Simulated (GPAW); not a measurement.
Several settings converged on GaSb (R3m, 2 atoms in the cell)

```yaml
crystal:
  lattice:
    - [0.00000, 3.06525, 3.06525]
    - [3.06525, 0.00000, 3.06525]
    - [3.06525, 3.06525, 0.00000]
  atoms:
    - { symbol: Ga, position: [0.00471, 0.00471, 0.00471] }
    - { symbol: Sb, position: [0.25000, 0.25000, 0.25000] }
```

Base method: PBEsol, GPAW PAW datasets PBEsol (made by gpaw-setup) (plane waves; GPAW).

Base settings: mode = pw; ecut = 550 eV; xc = PBEsol; kpts = 4 4 4; mesh shift (steps) = 0 0 0; occupations.name = fermi-dirac; occupations.width = 0.02 eV; nbands = -6; convergence.bands = -4; symmetry.symmorphic = false.

The count of work is k-points × plane waves × bands × iterations; it is no time. Core times come from one kind of shared machine, to one figure; runs under 30 s give none.

**Shifted k-point meshes**

In this ladder: kpts_shift = 0.5 0.5 0.5; nbands = -8; convergence.bands = default.

Only quantities that move along the ladder and can be compared are tabulated.

```csv
kpts,free energy less the last step's (meV/atom),pressure (GPa),largest difference of a force vector from the last step's (eV/Å),count of work / last,core time / last (rough)
2 2 2,83.83,-0.27,0.656,0.0053,–
4 4 4,3.15,-0.52,0.023,0.024,–
6 6 6,0.70,-0.49,0.017,0.068,–
8 8 8,0.27,-0.48,0.010,0.15,–
10 10 10,0.12,-0.48,0.005,0.27,0.2
12 12 12,0.05,-0.47,0.002,0.45,0.4
15 15 15,0.01,-0.47,0.000,0.84,0.8
16 16 16,0.00,-0.47,0.000,1.0,1
```

Coarsest kpts that holds the pressure within 0.1 GPa of the last step, with all finer ones: 4 4 4, at 0.024 of the last step's count of work; the step before is off by 0.20 GPa.

Coarsest kpts that holds the forces within 0.02 eV/Å of the last step, with all finer ones: 6 6 6, at 0.068 of the last step's count of work; the step before is off by 0.023 eV/Å.

Coarsest kpts that holds the free energy within 2 meV/atom of the last step, with all finer ones: 6 6 6, at 0.068 of the last step's count of work; the step before is off by 3.1 meV/atom.

**The width of Fermi-Dirac smearing**

In this ladder: kpts = 7 7 7; nbands = -8; convergence.bands = default.

Narrow widths need finer meshes than wide ones, so the last steps can hold mesh noise.

Only quantities that move along the ladder and can be compared are tabulated; pressure and forces are left out, as mesh noise rules them at narrow widths.

| occupations.width | free energy less the last step's (meV/atom) | energy extrapolated to zero width less the last step's (meV/atom) |
|---|---|---|
| 1 eV | -534.39 | 166.38 |
| 0.5 eV | -73.30 | 38.56 |
| 0.3 eV | -14.68 | 7.79 |
| 0.2 eV | -3.96 | 1.79 |
| 0.1 eV | 0.00 | 0.00 |

Widest occupations.width that holds the free energy within 5 meV/atom: not settled: the last two steps still differ by 4.0 meV/atom, over half the tolerance, so the ladder does not show it.

Widest occupations.width that holds the energy extrapolated to zero width within 2 meV/atom: not settled: the last two steps still differ by 1.8 meV/atom, over half the tolerance, so the ladder does not show it.

**The mesh under tetrahedron occupations**

In this ladder: occupations.name = improved-tetrahedron-method; occupations.width = default; nbands = -8; convergence.bands = default.

Only quantities that move along the ladder and can be compared are tabulated.

```tsv
kpts	free energy less the last step's (meV/atom)	pressure (GPa)	largest difference of a force vector from the last step's (eV/Å)	count of work / last
4 4 4	100.08	0.30	0.043	0.027
5 5 5	38.20	-0.18	0.021	0.042
6 6 6	16.35	-0.35	0.012	0.065
7 7 7	7.64	-0.41	0.008	0.090
9 9 9	2.01	-0.45	0.003	0.17
11 11 11	0.63	-0.46	0.001	0.30
14 14 14	0.12	-0.47	0.000	0.59
17 17 17	0.00	-0.47	0.000	1.0
```

Coarsest kpts that holds the forces within 0.01 eV/Å of the last step, with all finer ones: 7 7 7, at 0.090 of the last step's count of work; the step before is off by 0.012 eV/Å.

Coarsest kpts that holds the free energy within 1 meV/atom of the last step, with all finer ones: 11 11 11, at 0.30 of the last step's count of work; the step before is off by 2.0 meV/atom.

Coarsest kpts that holds the pressure within 0.05 GPa of the last step, with all finer ones: 9 9 9, at 0.17 of the last step's count of work; the step before is off by 0.06 GPa.

On the base run: the starting cell has typed, rounded lattice constants, without a prior relaxation at this level. Its lattice was rescaled by up to half a per cent. One atom was moved a little off its site on purpose. The run gives no clean gap (levels at the Fermi energy touch, overlap or are partly filled at this smearing), which alone does not show that the compound is a metal. Without a gap this mesh is coarse (it stands for a supercell whose shortest vector is 17 Å).

Left out of this page: 1 run of the series outside the window shown, repeating another row's setting, or not comparable.
